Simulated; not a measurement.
Starting structure for a constructed model of the (0001) surface of wurtzite GaN, Ga-terminated, 2x2 Mg adatom at T4 (bottom of the slab: 3 H on 4 bottom sites).

```yaml
crystal:
  lattice:
    - [6.43695, 0.00000, 0.00000]
    - [-3.21848, 5.57456, 0.00000]
    - [0.00000, 0.00000, 30.50000]
  atoms:
    - { symbol: N, position: [0.33333, 0.16667, 0.30242] }
    - { symbol: N, position: [0.83333, 0.16667, 0.30242] }
    - { symbol: N, position: [0.33333, 0.66667, 0.30242] }
    - { symbol: N, position: [0.83333, 0.66667, 0.30242] }
    - { symbol: Ga, position: [0.16667, 0.33333, 0.32361] }
    - { symbol: Ga, position: [0.66667, 0.33333, 0.32361] }
    - { symbol: Ga, position: [0.16667, 0.83333, 0.32361] }
    - { symbol: Ga, position: [0.66667, 0.83333, 0.32361] }
    - { symbol: N, position: [0.16667, 0.33333, 0.38837] }
    - { symbol: N, position: [0.66667, 0.33333, 0.38837] }
    - { symbol: N, position: [0.16667, 0.83333, 0.38837] }
    - { symbol: N, position: [0.66667, 0.83333, 0.38837] }
    - { symbol: Ga, position: [0.33333, 0.16667, 0.40956] }
    - { symbol: Ga, position: [0.83333, 0.16667, 0.40956] }
    - { symbol: Ga, position: [0.33333, 0.66667, 0.40956] }
    - { symbol: Ga, position: [0.83333, 0.66667, 0.40956] }
    - { symbol: N, position: [0.33333, 0.16667, 0.47432] }
    - { symbol: N, position: [0.83333, 0.16667, 0.47432] }
    - { symbol: N, position: [0.33333, 0.66667, 0.47432] }
    - { symbol: N, position: [0.83333, 0.66667, 0.47432] }
    - { symbol: Ga, position: [0.16667, 0.33333, 0.49551] }
    - { symbol: Ga, position: [0.66667, 0.33333, 0.49551] }
    - { symbol: Ga, position: [0.16667, 0.83333, 0.49551] }
    - { symbol: Ga, position: [0.66667, 0.83333, 0.49551] }
    - { symbol: N, position: [0.16667, 0.33333, 0.56028] }
    - { symbol: N, position: [0.66667, 0.33333, 0.56028] }
    - { symbol: N, position: [0.16667, 0.83333, 0.56028] }
    - { symbol: N, position: [0.66667, 0.83333, 0.56028] }
    - { symbol: Ga, position: [0.33333, 0.16667, 0.58147] }
    - { symbol: Ga, position: [0.83333, 0.16667, 0.58147] }
    - { symbol: Ga, position: [0.33333, 0.66667, 0.58147] }
    - { symbol: Ga, position: [0.83333, 0.66667, 0.58147] }
    - { symbol: N, position: [0.33333, 0.16667, 0.64623] }
    - { symbol: N, position: [0.83333, 0.16667, 0.64623] }
    - { symbol: N, position: [0.33333, 0.66667, 0.64623] }
    - { symbol: N, position: [0.83333, 0.66667, 0.64623] }
    - { symbol: Ga, position: [0.16667, 0.33333, 0.66742] }
    - { symbol: Ga, position: [0.66667, 0.33333, 0.66742] }
    - { symbol: Ga, position: [0.16667, 0.83333, 0.66742] }
    - { symbol: Ga, position: [0.66667, 0.83333, 0.66742] }
    - { symbol: H, position: [0.33333, 0.16667, 0.26701] }
    - { symbol: H, position: [0.83333, 0.16667, 0.26701] }
    - { symbol: H, position: [0.33333, 0.66667, 0.26701] }
    - { symbol: Mg, position: [0.33333, 0.16667, 0.73299] }
```

These are PBE (plane waves to 420 eV, PAW) values and carry that method's errors.

Slab: 44 atoms, 14.2 Å thick at the start with caps and adatoms; k 4x4x1, smearing 0.025 eV, dipole-corrected; 8 atoms held, the rest relaxed; held to the start's symmetry, so lower structures may exist; spin-polarised, no spin-orbit, no U. Held atoms (counted from 1): 9, 10, 11, 12, 13, 14, 15, 16.

Question: Which atoms move most when this structure relaxes, how far, and what energy is gained?

Answer: the energy falls by 0.81 eV. In PBE it is, or lies within 0.01 eV a 1x1 cell of, the lowest of the 2 structures of its composition computed so far; subsurface sites and larger cells were not tried. Moves over a fifth of the largest (Å, atoms counted from 1):

```tsv
atom	Δx	Δy	Δz
Ga40	0.00	0.00	-0.33
Ga38	-0.01	0.00	0.17
Ga39	0.00	0.01	0.17
Ga37	0.01	-0.01	0.16
Mg44	0.01	0.00	0.14
H41	-0.01	0.01	0.11
H42	0.01	0.01	0.11
H43	0.00	-0.01	0.11
Ga6	0.00	0.08	-0.01
Ga7	-0.07	-0.04	-0.01
Ga8	0.07	-0.04	0.00
```

Path of the relaxation:

```csv
step,E − E_final (eV)
1,0.808
2,0.267
4,0.064
5,0.019
6,0.012
7,0.001
9,0.000
10,0.000
```
